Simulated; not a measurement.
**Si under load (space group I4_1/amd): band-structure transport figures**

Here is the system:

```
Si
1.0
    0.00000     2.82751     2.40119
    2.82751     0.00000     2.40119
    2.82751     2.82751     0.00000
Si
2
Direct
  0.00000   0.00000   0.00000
  0.25000   0.25000   0.25000
```

Computed with r2SCAN with spin-orbit coupling, rigid bands (plane waves, PAW). Condition of this run: uniaxial stress along [001] of 9 GPa (compression positive) (the target of the relaxation). Geometry: cell and atoms relaxed with PBEsol, then loaded as said.

| Quantity | Result |
|---|---|
| density of states at the Fermi level | 0.196 states/(eV·cell), both spins |
| bare Sommerfeld coefficient | 0.23 mJ/(mol of atoms·K²) |
| Drude plasma energy | 2.2 (x), 2.2 (y), 1.54 (z) eV |
| root-mean-square Fermi velocity | 5.6e5 m/s |
| resistivity times τ | 97 (x), 97 (y), 210 (z) ×10⁻²² Ω·m·s |

A metal at this level (no band gap); rigid bands, thermally averaged at 300 K, both spins. τ is one relaxation time for all states.
